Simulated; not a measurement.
## (InSb)5/(CdSe)11 zinc blende (110) superlattice on CdSe (CdSe held in this type, which need not be the stable form)

A (110) superlattice of 5 layers of InSb and 11 of CdSe (both in the zinc blende type), in-plane lattice that of CdSe; the cell holds In5Sb5Cd11Se11 (CdSe held in this type, which need not be the stable form).

Levels used, each named beside its values: PBE (plane waves to 420 eV, PAW); HSE06 (plane waves to 420 eV, PAW). Geometries and values that name no level are of the first. Scalar-relativistic, without spin–orbit coupling; with elements this heavy it can move edges by tenths of an eV. Its k-point mesh 7×5×1, Fermi–Dirac width 0.01 eV. HSE06 ran on meshes of its own (4×3×1); its edges and gaps are taken over the mesh and over extra points off it, mostly where PBE has its edges.

period: 36.49 Å
in-plane lattice vector: 4.382 Å
strain of bulk InSb held on this lattice, in plane and along the normal: -6.62 and -6.65 %, then +6.13 %
PBE gap of the superlattice over the mesh and listed points off it: under 0.05 eV (bulk InSb strained to this lattice already has overlapping bands in PBE)
HSE06 gap of the superlattice over the mesh and listed points off it: under 0.05 eV

```xyz
32
Lattice="4.3817 0.0000 0.0000 0.0000 6.1948 0.0000 0.0000 0.0000 36.4857" Properties=species:S:1:pos:R:3 pbc="T T T"
In     0.0000    -0.1957    -0.0041
Sb     2.1908     1.5035    -0.0787
In     2.1908     2.7951     2.4255
Sb     0.0000     4.5166     2.4278
In     0.0000    -0.2815     4.9087
Sb     2.1908     1.4320     4.9087
In     2.1908     2.7951     7.3919
Sb     0.0000     4.5166     7.3896
In     0.0000    -0.1957     9.8216
Sb     2.1908     1.5035     9.8961
Cd     2.1908     3.1286    12.1807
Se     0.0000     4.6935    12.1926
Cd     0.0000     0.1025    14.3791
Se     2.1908     1.6353    14.4051
Cd     2.1908     3.1882    16.5972
Se     0.0000     4.7344    16.5622
Cd     0.0000     0.0835    18.7633
Se     2.1908     1.6323    18.7748
Cd     2.1908     3.1847    20.9651
Se     0.0000     4.7327    20.9567
Cd     0.0000     0.0840    23.1515
Se     2.1908     1.6330    23.1515
Cd     2.1908     3.1847    25.3380
Se     0.0000     4.7327    25.3464
Cd     0.0000     0.0835    27.5398
Se     2.1908     1.6323    27.5283
Cd     2.1908     3.1882    29.7059
Se     0.0000     4.7344    29.7409
Cd     0.0000     0.1025    31.9240
Se     2.1908     1.6353    31.8979
Cd     2.1908     3.1286    34.1224
Se     0.0000     4.6935    34.1105
```
